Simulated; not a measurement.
H2O on monolayer 1H MoS2, one in a 3x3 cell, energies for each (79.0 Å²). Energies are against H2O(g), without zero-point or thermal terms; each row is named by its start.

Host crystal: monolayer 1H MoS2, with a band gap (PBE, scalar-relativistic without spin-orbit coupling).

These are PBE with D3(BJ) dispersion (plane waves to 420 eV, PAW) values and carry that method's errors.

Model: 30-atom slab, 2x2x1 mesh, Fermi-Dirac 0.01 eV, dipole correction, 1 atoms held, the rest relaxed; each run with such symmetry as its start has; no spin, no spin-orbit, no U.

A negative adsorption energy means that the adsorbate is more stable on the surface than in its reference. Starts that drift may end in the same place. Heights count from the host atoms within 0.3 Å of the top one.

| starting site | E_ads (eV) | height (Å) | nearest host atom (Å) | bonded to | change of the vacuum step (eV) | lateral drift (Å) |
|---|---|---|---|---|---|---|
| top S | -0.17 | 2.89 | S 3.37 | none within bonding distance | 0.35 | 1.7 |
| over Mo at depth 1.6 Å | -0.16 | 2.95 | S 3.47 | none within bonding distance | 0.57 | 0.0 |
| hollow S-S-S | -0.17 | 2.90 | S 3.44 | none within bonding distance | 0.53 | 0.0 |
| bridge S-S (span 3.2 Å) | -0.16 | 2.95 | S 3.44 | none within bonding distance | 0.51 | 0.8 |
